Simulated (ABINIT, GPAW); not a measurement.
An ABINIT input for a self-consistent single point of NbAu2 (P1, 3 atoms in the cell) (DFT, PBEsol, plane waves, PAW (JTH v2.0 PBE PAW, files made for PBE)):

```
# NbAu2, JTH v2.0 PBE PAW
pp_dirpath "./"
pseudos "Nb.GGA_PBE-JTH.xml, Au.GGA_PBE-JTH.xml"
acell 4.6764700000 4.6764701559 2.7431000000 Angstrom
rprim
         1.0000000000    0.0000000000    0.0000000000
        -0.4999999833    0.8660254134    0.0000000000
         0.0000000000    0.0000000000    1.0000000000
natom 3
ntypat 2
znucl 41 79
typat 1 2 2
xred
         0.0092880000    0.0165670000    0.9911320000
         0.6637940000    0.3210260000    0.4923040000
         0.3269180000    0.6624070000    0.5165640000
ecut 52 Ry
pawecutdg 104 Ry
pawxcdev 0
ixc -116133
occopt 3
tsmear 0.136 eV
nband 24
kptopt 1
ngkpt 5 5 7
nshiftk 1
shiftk 0 0 0
nstep 100
tolvrs 1.0e-12
prtwf 0
prtden 0
prtvol 1
enunit 2
```

Give the GPAW input for the same structure, mesh, smearing and functional.

This is the input that was run; spellings and numerical settings could be chosen otherwise.

```python
from ase import Atoms
from ase.units import GPa
from gpaw import GPAW

atoms = Atoms(['Nb', 'Au', 'Au'],
              cell=[[4.676470, 0.000000, 0.000000],
                    [-2.338235, 4.049942, 0.000000],
                    [0.000000, 0.000000, 2.743100]],
              positions=[[0.004698, 0.067095, -0.024326],
                         [2.353578, 1.300137, 1.350439],
                         [-0.020041, 2.682710, 1.416987]],
              pbc=True)

calc = GPAW(mode={'name': 'pw', 'ecut': 600},
            xc='PBEsol',
            kpts=(5, 5, 7),
            occupations={'name': 'fermi-dirac', 'width': 0.136},
            nbands=-9,
            convergence={'density': 1e-05, 'energy': 1e-05},
            symmetry={'symmorphic': False, 'tolerance': 0.0005},
            maxiter=100,
            txt='-')

atoms.calc = calc

energy = atoms.get_potential_energy()
print('Energy (eV):', round(energy, 6))
forces = atoms.get_forces()
print('Forces (eV/Ang):')
print(forces.round(5))
stress = atoms.get_stress()
print('Stress (GPa, Voigt):', (stress / GPa).round(4))
```

Basis, cutoffs, solver keys and any potentials are the target program's own. This input uses DFT PBEsol, plane waves, GPAW PAW datasets PBEsol (made by gpaw-setup).

The starting cell comes from a database of computed structures (which also holds hypothetical and non-ambient phases and stackings), without a prior relaxation at this level. Its atoms were displaced at random from the sites of space group no. 191.
